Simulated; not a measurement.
# TiNi under a change: Ni → Pb

Take TiNi in the CsCl type structure (space group Pm-3m, No. 221; a = 2.971 Å; non-magnetic; a cell from a computed database, its experimental status unchecked) as the base.

Now apply this change: every Ni is replaced by Pb, then cell and atoms are relaxed.

All numbers come from PBEsol (plane waves to 420 eV, PAW, scalar-relativistic without spin-orbit coupling). Γ-centred 14×14×14 mesh, Fermi–Dirac width 0.05 eV, for the changed cell.

```json
{
  "volume_per_atom": "20.41 Å³ (base 13.11 Å³)",
  "density": "10.38 g/cm³ (base 6.75 g/cm³)",
  "lattice_parameter_a": "3.443 Å (base 2.971 Å)",
  "space_group": "Pm-3m (No. 221) (base Pm-3m (No. 221))",
  "shortest_interatomic_distance": "2.982 Å (base 2.573 Å)",
  "band_gap": "zero (base zero)"
}
```

Final structure:

```xyz
2
Lattice="3.4433 0.0000 0.0000 0.0000 3.4433 0.0000 0.0000 0.0000 3.4433" Properties=species:S:1:pos:R:3 pbc="T T T"
Ti     1.7216     1.7216     1.7216
Pb     0.0000     0.0000     0.0000
```

Cost of the whole job for the changed cell (relaxation, final SCF and bands): around 60 core-seconds (rough).

Whether these cells are dynamically stable was not tested. As relaxed here, TiPb is a hypothetical phase, not in the database extracts checked. Starting moments died away, wholly or in part, for the base; another magnetic solution may exist. The final runs are not spin-polarised. TiPb has a high density of states at the Fermi level and may be magnetic at this level.

The program is a code for electronic structure.
